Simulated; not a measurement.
AlN: response to strain

Consider AlN in the zinc blende structure (space group F-43m, No. 216; a = 4.403 Å). Axes: x, y, z lie along the cube axes.

Strains are applied to the cell and any free atomic positions relax; under biaxial strain the out-of-plane vector relaxes too.

Calculations: DFT with PBE, PAW potentials and a 420 eV plane-wave cutoff, scalar-relativistic without spin-orbit coupling.

Notes on the quantities. pressure: mean of the normal stresses, compression positive.

| case | gap character | out-of-plane strain | pressure |
|---|---|---|---|
| base | – | – | 0.00 GPa |
| biaxial strain −2.50 %, plane normal [001], relaxed out of plane | indirect, k = (0, 0.154, -0.077) in the run's primitive reciprocal basis → X | +2.49 % | (withheld) |
| biaxial strain −2.00 %, plane normal [001], relaxed out of plane | indirect, k = (0, 0.154, -0.077) in the run's primitive reciprocal basis → X | +2.01 % | (withheld) |
| biaxial strain −1.50 %, plane normal [001], relaxed out of plane | indirect, k = (0, 0.154, -0.077) in the run's primitive reciprocal basis → X | +1.53 % | 2.92 GPa |
| biaxial strain −0.50 %, plane normal [001], relaxed out of plane | indirect, Γ → X | +0.52 % | 0.93 GPa |
| biaxial strain +0.50 %, plane normal [001], relaxed out of plane | indirect, Γ → M | -0.53 % | -0.89 GPa |
| biaxial strain +1.00 %, plane normal [001], relaxed out of plane | indirect, Γ → M | -1.08 % | -1.74 GPa |
| biaxial strain +2.00 %, plane normal [001], relaxed out of plane | indirect, Γ → M | -2.22 % | -3.33 GPa |
| biaxial strain +2.50 %, plane normal [001], relaxed out of plane | indirect, Γ → M | -2.81 % | -4.07 GPa |
| biaxial strain +3.00 %, plane normal [001], relaxed out of plane | indirect, Γ → M | -3.42 % | -4.77 GPa |

Q: What belongs in the blanks?

A: 
- biaxial strain −2.50 %, plane normal [001], relaxed out of plane, pressure: 5.09 GPa
- biaxial strain −2.00 %, plane normal [001], relaxed out of plane, pressure: 3.98 GPa

No phonon test of stability was made. This is not the structure that AlN has at room temperature and ambient pressure. Labels are those of the standard path for the cell's own space group.
